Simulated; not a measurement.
Unnamed-code run on CdIn₂S₄ (Fd-3m, 14 atoms in the cell): self-consistent single point

Computed with PBE, PAW files (plane waves; the unnamed code).

Input:

Unnamed-code input:
```yaml
# Cd(InS2)2
crystal:
  lattice:
    - [0.000000, 5.463060, 5.463060]
    - [5.463060, 0.000000, 5.463060]
    - [5.463060, 5.463060, 0.000000]
  atoms:
    - { symbol: Cd, position: [0.000000, 0.000000, 0.000000] }
    - { symbol: Cd, position: [0.250000, 0.250000, 0.250000] }
    - { symbol: In, position: [0.625000, 0.625000, 0.125000] }
    - { symbol: In, position: [0.625000, 0.125000, 0.625000] }
    - { symbol: In, position: [0.625000, 0.625000, 0.625000] }
    - { symbol: In, position: [0.125000, 0.625000, 0.625000] }
    - { symbol: S, position: [0.384620, 0.384620, 0.846140] }
    - { symbol: S, position: [0.865380, 0.403860, 0.865380] }
    - { symbol: S, position: [0.384620, 0.384620, 0.384620] }
    - { symbol: S, position: [0.403860, 0.865380, 0.865380] }
    - { symbol: S, position: [0.384620, 0.846140, 0.384620] }
    - { symbol: S, position: [0.865380, 0.865380, 0.403860] }
    - { symbol: S, position: [0.846140, 0.384620, 0.384620] }
    - { symbol: S, position: [0.865380, 0.865380, 0.865380] }
basis:
  ecutwfc: 420.0
kpoints:
  mp_grid: { grid: [5, 5, 5] }
hamiltonian:
  xc: pbe
  pseudopotentials: { paw: { folder: ./paw }, kind: paw }
scf:
  occupations: { method: gaussian, width: 0.05 }
output:
  forces: true
  eigenvalues: true
  stress: true
```

Log, with long lists cut:

```
WARN dft: RAYON_NUM_THREADS=1 ignored (pool sized by the plan → 1); use --threads N
Pseudopotentials: kind: paw
Pseudopotential: Cd, paw, valence charge 20
Pseudopotential: In, paw, valence charge 13
Pseudopotential: S, paw, valence charge 6
Crystal: 14 atoms, lattice volume = 326.090 Å³
Basis set: ecut = 420 eV, 6375 PW (Γ), exchange–correlation on 108×108×108 points (8 copies of the dense FFT grid, shifted against one another)
Bands: 84, of which v1, the nominal top of the filled ones, is band 70 counted from 1 (69 counted from 0)
Symmetry: 48 space group operations
Space group: Fd-3m (ITA 227), of the structure as read, at distance tolerance 6.9e-5 Å
k-points: 10 of 125
Initial density: superposition of atomic densities (chi_scale 0.1, normalization cell, long waves kept (reshape's long-wave potential 0.05 eV rms))
Initial wavefunctions: pseudopotential atomic-orbital guess
Eigensolver: davidson
Functional: x = pbe(κ = 0.804, μ = 0.2195149727645171), c = pbe(β = 0.06672455060314922)
SCF iter   1: F=—  HF=-46126.536818 eV  |F-HF|=—  |Δ(HF+E_count)|=         —  Δρ=3.48e-2  dr2=3.36e0  ethr=3.10e-3  ⟨swp⟩=7.7  Hψ=3442  notcnv=0  defer=11
all-band conjugate gradients solve this SCF's bands
preconditioner: auto → Resta (q_TF=auto, 2.370 Å⁻¹)
SCF iter   2: F=—  HF=-46125.768914 eV  |F-HF|=—  |Δ(HF+E_count)|=   7.68e-1  Δρ=1.68e-2  dr2=7.02e-1  ethr=2.40e-3  ⟨swp⟩=2.0  Hψ=1364  notcnv=0  defer=78
SCF iter   3: F=—  HF=-46125.700180 eV  |F-HF|=—  |Δ(HF+E_count)|=   6.87e-2  Δρ=4.84e-3  dr2=6.68e-2  ethr=5.01e-4  ⟨swp⟩=2.5  Hψ=1204  notcnv=0  defer=83
SCF iter   4: F=—  HF=-46125.706091 eV  |F-HF|=—  |Δ(HF+E_count)|=   5.91e-3  Δρ=1.21e-3  dr2=5.88e-3  ethr=4.77e-5  ⟨swp⟩=2.1  Hψ=1173  notcnv=0  defer=83
SCF iter   5: F=—  HF=-46125.710515 eV  |F-HF|=—  |Δ(HF+E_count)|=   4.42e-3  Δρ=3.77e-4  dr2=7.32e-4  ethr=4.20e-6  ⟨swp⟩=2.0  Hψ=1228  notcnv=0  defer=83
SCF iter   6: F=—  HF=-46125.711522 eV  |F-HF|=—  |Δ(HF+E_count)|=   1.01e-3  Δρ=1.20e-4  dr2=5.57e-5  ethr=5.23e-7  ⟨swp⟩=2.0  Hψ=1177  notcnv=0  defer=83
SCF iter   7: F=—  HF=-46125.711536 eV  |F-HF|=—  |Δ(HF+E_count)|=   1.35e-5  Δρ=3.26e-5  dr2=4.46e-6  ethr=3.98e-8  ⟨swp⟩=2.0  Hψ=1377  notcnv=0  defer=83
SCF iter   8: F=—  HF=-46125.711546 eV  |F-HF|=—  |Δ(HF+E_count)|=   1.01e-5  Δρ=8.65e-6  dr2=3.27e-7  ethr=3.19e-9  ⟨swp⟩=2.0  Hψ=1377  notcnv=0  defer=83
SCF iter   9: F=-46125.711546 eV  HF=-46125.711546 eV  |F-HF|=4.70e-8  |Δ(HF+E_count)|=   5.40e-7  Δρ=3.08e-6  dr2=3.24e-8  ethr=7.14e-11  ⟨swp⟩=13.3  Hψ=4702  notcnv=0
SCF 1 converged in 9 iterations: F = -46125.711546 eV  dr2 = 3.24e-8
SCF converged after 9 iterations
Free energy (F): -46125.711546 eV
Harris-Foulkes:  -46125.711546 eV  (|F-HF|=4.70e-8)
Internal energy: -46125.711546 eV  (E = F + TS)
E sigma→0 (E₀):  -46125.711546 eV
Fermi energy:    7.183896 eV
--- Per-component energies (eV) ---
  E_band       = -1203.819470
  E_kinetic    = 2602.794193
  E_local      = -13917.347395  (includes V_loc(G=0)·N_el)
  E_nonlocal   = 1829.538667
  E_hartree    = 6001.278704
  E_xc         = -1591.216647
  E_vxc        = -1405.884448  (∫ρ·V_xc dr)
  E_paw        = -29915.340945  (= ΣΔE_a)
  E_vpaw       = -2315.479594  (= ΣTr[D̂ρ^β])
  E_aug_tail   = 0.001280  (compensation charges beyond the density's cutoff)
  E_ewald      = -11135.419404
  E_smearing   = -0.000000  (= −TS)
  E_closure    = -0.000000  (closes the sum)
  Σ components = -46125.711546   (vs F -46125.711546, Δ=0.00e0)
--- Forces (eV/Å), atoms counted from 1 ---
  atom   1  Cd     0.00000000     0.00000000     0.00000000
  atom   2  Cd     0.00000000    -0.00000000    -0.00000000
  atom   3  In     0.00000000    -0.00000000    -0.00000000
  atom   4  In     0.00000000    -0.00000000    -0.00000000
  atom   5  In     0.00000000    -0.00000000    -0.00000000
  atom   6  In     0.00000000    -0.00000000     0.00000000
  atom   7  S      0.04292153     0.04292153    -0.04292153
  atom   8  S     -0.04292153     0.04292153    -0.04292153
  atom   9  S     -0.04292153    -0.04292153    -0.04292153
  atom  10  S      0.04292153    -0.04292153    -0.04292153
  atom  11  S      0.04292153    -0.04292153     0.04292153
  atom  12  S     -0.04292153    -0.04292153     0.04292153
  atom  13  S     -0.04292153     0.04292153     0.04292153
  atom  14  S      0.04292153     0.04292153     0.04292153
  max |Σ_I F_I| component: 6.25e-17 eV/Å
--- Stress (GPa, compression-positive) ---
        1.750305       0.000000      -0.000000
       -0.000000       1.750305      -0.000000
       -0.000000       0.000000       1.750305
  P = ⅓ Tr σ = 1.7503 GPa (17.503 kbar)
  The stress holds the Pulay correction. Without it, at fixed plane waves, as pw.x and ABINIT print it: P = 1.7257 GPa
--- Band table (eV; the first three rows and the last of 10) ---
  k-point 0: bands = ["-94.7242", "-94.7242", "-55.7893", "-55.7893", "-55.7893", "-55.7892", "-55.7892", "-55.7892", "-7.3619", "-7.3619", "-7.3619", "-6.9735", "-6.9414", "-6.9414", "-6.8812", "-6.8812", "-6.8812", "-6.8183", "-6.8183", "-6.8183", [...]
  k-point 1: bands = ["-94.7242", "-94.7242", "-55.7893", "-55.7893", "-55.7893", "-55.7892", "-55.7892", "-55.7892", "-7.3602", "-7.3294", "-7.3294", "-6.9646", "-6.9646", "-6.9571", "-6.9039", "-6.9039", "-6.8813", "-6.8189", "-6.8147", "-6.8147", [...]
  k-point 2: bands = ["-94.7242", "-94.7242", "-55.7893", "-55.7893", "-55.7893", "-55.7892", "-55.7892", "-55.7892", "-7.3577", "-7.2470", "-7.2470", "-7.0640", "-7.0640", "-6.9238", "-6.9113", "-6.9113", "-6.8815", "-6.8224", "-6.8107", "-6.8107", [...]
  k-point 9: bands = ["-94.7242", "-94.7242", "-55.7893", "-55.7893", "-55.7893", "-55.7892", "-55.7892", "-55.7892", "-7.2929", "-7.2524", "-7.1748", "-7.1478", "-7.0504", "-7.0081", "-6.9024", "-6.8900", "-6.8889", "-6.8451", "-6.8129", "-6.8098", [...]
```

The run converged in 9 iterations.

The starting cell comes from a database of computed structures (which also holds hypothetical and non-ambient phases and stackings), without a prior relaxation at this level. The unnamed code's pressure includes its estimate of the finite-basis (Pulay) stress.
